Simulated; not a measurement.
Start of a relaxation of (BeTe)7/(CuI)7 zinc blende (110) superlattice on BeTe:

```xyz
28
Lattice="4.0051 0.0000 0.0000 0.0000 5.6632 0.0000 0.0000 0.0000 29.8043" Properties=species:S:1:pos:R:3 pbc="T T T"
Be     0.0000     0.0000     0.0000
Te     2.0026     1.4158     0.0000
Be     2.0026     2.8316     2.0026
Te     0.0000     4.2474     2.0026
Be     0.0000     0.0000     4.0051
Te     2.0026     1.4158     4.0051
Be     2.0026     2.8316     6.0077
Te     0.0000     4.2474     6.0077
Be     0.0000     0.0000     8.0103
Te     2.0026     1.4158     8.0103
Be     2.0026     2.8316    10.0129
Te     0.0000     4.2474    10.0129
Be     0.0000     0.0000    12.0154
Te     2.0026     1.4158    12.0154
Cu     2.0026     2.8316    14.1443
I      0.0000     4.2474    14.1443
Cu     0.0000     0.0000    16.3995
I      2.0026     1.4158    16.3995
Cu     2.0026     2.8316    18.6547
I      0.0000     4.2474    18.6547
Cu     0.0000     0.0000    20.9099
I      2.0026     1.4158    20.9099
Cu     2.0026     2.8316    23.1651
I      0.0000     4.2474    23.1651
Cu     0.0000     0.0000    25.4203
I      2.0026     1.4158    25.4203
Cu     2.0026     2.8316    27.6755
I      0.0000     4.2474    27.6755
```

Calculation: PBE (plane waves to 420 eV, PAW). Scalar-relativistic, without spin–orbit coupling. Its k-point mesh 6×4×1, Fermi–Dirac width 0.01 eV.

Held fixed: cell quantities a, b, angles; free forces relaxed under 0.02 eV/Å.

What does it relax into, and how much energy is released?

The energy falls by 0.679 eV, and the end has space group Pmm2, which the start had and the run cannot lower.

```xyz
28
Lattice="4.0051 0.0000 0.0000 0.0000 5.6632 0.0000 0.0000 0.0000 30.0331" Properties=species:S:1:pos:R:3 pbc="T T T"
Be     0.0000    -0.0360     0.1160
Te     2.0026     1.3139     0.0708
Be     2.0026     2.7132     2.0595
Te     0.0000     4.1210     2.0380
Be     0.0000    -0.1180     4.0473
Te     2.0026     1.2962     4.0559
Be     2.0026     2.7109     6.0538
Te     0.0000     4.1274     6.0538
Be     0.0000    -0.1180     8.0604
Te     2.0026     1.2962     8.0517
Be     2.0026     2.7132    10.0481
Te     0.0000     4.1210    10.0697
Be     0.0000    -0.0360    11.9917
Te     2.0026     1.3139    12.0368
Cu     2.0026     2.7335    14.1072
I      0.0000     4.4068    14.1948
Cu     0.0000     0.0406    16.4586
I      2.0026     1.6498    16.4974
Cu     2.0026     2.8694    18.7870
I      0.0000     4.4841    18.7693
Cu     0.0000     0.0304    21.0704
I      2.0026     1.6456    21.0704
Cu     2.0026     2.8694    23.3538
I      0.0000     4.4841    23.3715
Cu     0.0000     0.0406    25.6822
I      2.0026     1.6498    25.6434
Cu     2.0026     2.7335    28.0336
I      0.0000     4.4068    27.9460
```
